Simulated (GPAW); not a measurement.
A self-consistent single point of MnSi (P2_13, 8 atoms in the cell) with GPAW.

Method of the run: PBE, GPAW PAW datasets PBE (gpaw-data 1.0.1) (plane waves; GPAW 25.7.0).

The change in words: parallel starting moments (0.2 0.2 0.2 0.2 0 0 0 0 μB). Reference geometry:
```yaml
crystal:
  lattice:
    - [4.55151, 0.00000, 0.00000]
    - [0.00000, 4.55151, 0.00000]
    - [0.00000, 0.00000, 4.55151]
  atoms:
    - { symbol: Mn, position: [0.36354, 0.13646, 0.86354], spin: 4.0 }
    - { symbol: Mn, position: [0.13646, 0.86354, 0.36354], spin: 4.0 }
    - { symbol: Mn, position: [0.86354, 0.36354, 0.13646], spin: 4.0 }
    - { symbol: Mn, position: [0.63646, 0.63646, 0.63646], spin: 4.0 }
    - { symbol: Si, position: [0.65422, 0.84578, 0.15422] }
    - { symbol: Si, position: [0.84578, 0.15422, 0.65422] }
    - { symbol: Si, position: [0.15422, 0.65422, 0.84578] }
    - { symbol: Si, position: [0.34578, 0.34578, 0.34578] }
```
(The spins are starting values, not results.)

Reference input (self-consistent single point, DFT PBE, plane waves, GPAW PAW datasets PBE (gpaw-data 1.0.1)): spinpol = true; mode = pw; ecut = 850 eV; xc = PBE; kpts = 5 5 5; mesh shift (steps) = 0 0 0; occupations.name = marzari-vanderbilt; occupations.width = 0.05 eV; nbands = -16; convergence.density = 1e-05 e/electron; convergence.energy = 1e-05 eV/electron; symmetry.symmorphic = false. This run's input differs from it in these lines:

```diff
@@ -18,3 +18,3 @@
 
-atoms.set_initial_magnetic_moments([4.0, 4.0, 4.0, 4.0, 0.0, 0.0, 0.0, 0.0])
+atoms.set_initial_magnetic_moments([0.2, 0.2, 0.2, 0.2, 0.0, 0.0, 0.0, 0.0])
```

Output (repeated stretches shortened):

```
     iter     time        total  log10-change:  magmom
                         energy   eigst   dens
iter:   1 --:--:--   -63.638789                   +0.8018
iter:   2 --:--:--   -64.057154   -0.24  -1.35    +0.6251
iter:   3 --:--:--   -63.845720   -1.32  -1.36    +0.4979
iter:   4 --:--:--   -63.753684   -1.70  -1.50    +0.4875
iter:   5 --:--:--   -63.756102   -2.99  -2.03    +0.4971
   [... 2 lines left out ...]
iter:   8 --:--:--   -63.771243   -3.61  -2.54    +0.6141
iter:   9 --:--:--   -63.769830   -4.45  -2.71    +0.4516
iter:  10 --:--:--   -63.768510   -4.55  -2.74    +0.4188
   [... lines left out ...]
iter:  36 --:--:--   -63.768227c  -5.30  -4.85    +0.4503
iter:  37 --:--:--   -63.766208   -3.92  -4.89    +0.1755
iter:  38 --:--:--   -63.768354   -3.95  -4.38    +0.4907
iter:  39 --:--:--   -63.771277   -4.02  -4.51    +0.6573
iter:  40 --:--:--   -63.768241   -4.41  -3.82    +0.4589
iter:  41 --:--:--   -63.768224   -5.41  -4.82    +0.4477
iter:  42 --:--:--   -63.768239c  -6.76  -4.95    +0.4555
iter:  43 --:--:--   -63.768181c  -5.71  -4.85    +0.4166
iter:  44 --:--:--   -63.768192c  -7.25  -5.45c   +0.4276
iter:  45 --:--:--   -63.768210c  -6.80  -5.43c   +0.4428
iter:  46 --:--:--   -63.768207c  -8.48c -5.11c   +0.4400
Converged after 46 iterations.

Dipole moment: (-0.000000, -0.000000, -0.000000) |e|*Ang

Total magnetic moment: (0.000000, 0.000000, 0.439960)
Local magnetic moments:
   0 Mn ( 0.000000,  0.000000,  0.117462)
   1 Mn ( 0.000000,  0.000000,  0.117462)
   2 Mn ( 0.000000,  0.000000,  0.117462)
   3 Mn ( 0.000000,  0.000000,  0.117462)
   4 Si ( 0.000000,  0.000000, -0.005600)
   5 Si ( 0.000000,  0.000000, -0.005600)
   6 Si ( 0.000000,  0.000000, -0.005600)
   7 Si ( 0.000000,  0.000000, -0.005600)

Energy contributions relative to reference atoms: (reference = -157601.729292)

Kinetic:         +8.286941
Potential:       -3.050335
External:        +0.000000
XC:             -69.843892
Entropy (-ST):   +0.002677
Local:           +0.836402
SIC:             +0.000000
--------------------------
Free energy:    -63.768207
   [... lines left out ...]
Fermi level: 10.42899
No gap
   [... lines left out ...]
  2 Mn   -0.00366   -0.00366    0.00366
  3 Mn    0.00366    0.00366    0.00366
  4 Si    0.04106   -0.04106    0.04106
  5 Si   -0.04106    0.04106    0.04106
  6 Si    0.04106    0.04106   -0.04106
  7 Si   -0.04106   -0.04106   -0.04106

Stress tensor:
     0.035939    -0.000000     0.000000
    -0.000000     0.035939    -0.000000
     0.000000    -0.000000     0.035939
Stress (GPa, Voigt): [ 5.7581  5.7581  5.7581 -0.      0.     -0.    ]
```

The run converged in 46 iterations. GPAW prints stress with tension positive. Against the reference run the free energy rises by 34.2 meV/atom, the pressure goes from -3.19 to -5.76 GPa, the largest force goes from 0.110 to 0.071 eV/Å and the size of the net moment goes from 0.48 to 0.05 μB/atom. So the small starting moments led to a higher, nearly non-magnetic solution, not the ground state: the reference run's ferromagnetic state lies lower. The small moment still swings between iterations while the energy hardly changes, so it is only loosely determined.

The starting cell comes from a database of computed structures (which also holds hypothetical and non-ambient phases and stackings), without a prior relaxation at this level. Its lattice was rescaled by a random factor within 2.5 % of one. The pressure is negative in both states (about -6 GPa here, about -3 GPa in the lower ferromagnetic one), so the cell is larger than its equilibrium volume at this level.

Cost on one core of a shared machine: roughly 8 min.
